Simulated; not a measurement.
Reference: GaN (F-43m), PBE with spin-orbit coupling, rigid bands (plane waves, PAW); axes and stresses refer to this cell.

```xyz
2
Lattice="0.0000 2.2491 2.2491 2.2491 0.0000 2.2491 2.2491 2.2491 0.0000" Properties=species:S:1:pos:R:3 pbc="T T T"
Ga     0.0000     0.0000     0.0000
N      1.1245     1.1245     1.1245
```

- hole conductivity mass = 0.98 mₑ
- Seebeck coefficient, n-type 1e19 cm⁻³ = -100 μV/K
- Seebeck coefficient, p-type 1e19 cm⁻³ = 437 μV/K

Task: Change: biaxial stress in (111) of 4 GPa (compression positive). What happens to hole conductivity mass, Seebeck coefficient, n-type 1e19 cm⁻³, Seebeck coefficient, p-type 1e19 cm⁻³?

Result: hole conductivity mass drops to 0.90 mₑ; Seebeck coefficient, n-type 1e19 cm⁻³ goes up in size to -103 μV/K; Seebeck coefficient, p-type 1e19 cm⁻³ shrinks to 404 μV/K.

Task: Change: hydrostatic pressure of -12 GPa (compression positive). What happens to hole conductivity mass, Seebeck coefficient, n-type 1e19 cm⁻³, Seebeck coefficient, p-type 1e19 cm⁻³?

Result: hole conductivity mass grows to 1.03 mₑ; Seebeck coefficient, n-type 1e19 cm⁻³ decreases in size to -81 μV/K; Seebeck coefficient, p-type 1e19 cm⁻³ moves little, to 442 μV/K.

Task: Change: hydrostatic pressure of -8 GPa (compression positive). What happens to hole conductivity mass, Seebeck coefficient, n-type 1e19 cm⁻³, Seebeck coefficient, p-type 1e19 cm⁻³?

Result: hole conductivity mass increases to 1.02 mₑ; Seebeck coefficient, n-type 1e19 cm⁻³ falls in size to -89 μV/K; Seebeck coefficient, p-type 1e19 cm⁻³ moves little, to 440 μV/K.

Task: Change: hydrostatic pressure of 16 GPa (compression positive). What happens to hole conductivity mass, Seebeck coefficient, n-type 1e19 cm⁻³, Seebeck coefficient, p-type 1e19 cm⁻³?

Result: hole conductivity mass drops to 0.94 mₑ; Seebeck coefficient, n-type 1e19 cm⁻³ increases in size to -116 μV/K; Seebeck coefficient, p-type 1e19 cm⁻³ moves little, to 432 μV/K.

Task: Change: uniaxial stress along [001] of 20 GPa (compression positive). What happens to hole conductivity mass, Seebeck coefficient, n-type 1e19 cm⁻³, Seebeck coefficient, p-type 1e19 cm⁻³?

Result: hole conductivity mass shrinks to 0.42 mₑ; Seebeck coefficient, n-type 1e19 cm⁻³ grows in size to -103 μV/K; Seebeck coefficient, p-type 1e19 cm⁻³ shrinks to 235 μV/K.

Task: Change: uniaxial stress along [110] of -12 GPa (compression positive). What happens to hole conductivity mass, Seebeck coefficient, n-type 1e19 cm⁻³, Seebeck coefficient, p-type 1e19 cm⁻³?

Result: hole conductivity mass decreases to 0.71 mₑ; Seebeck coefficient, n-type 1e19 cm⁻³ shrinks in size to -93 μV/K; Seebeck coefficient, p-type 1e19 cm⁻³ shrinks to 311 μV/K.

Masses are for dilute carriers at 300 K, harmonic means over directions unless an axis is named. Seebeck coefficients are for the stated density at 300 K, with one relaxation time for all states and whether or not that doping can be reached. Stresses and pressures are the targets of the relaxation.  The structure type is held under load, also where the real crystal would transform.

GaN (F-43m) is not the form stable at room temperature and pressure; it is a metastable, high-pressure, high- or low-temperature or hypothetical form.
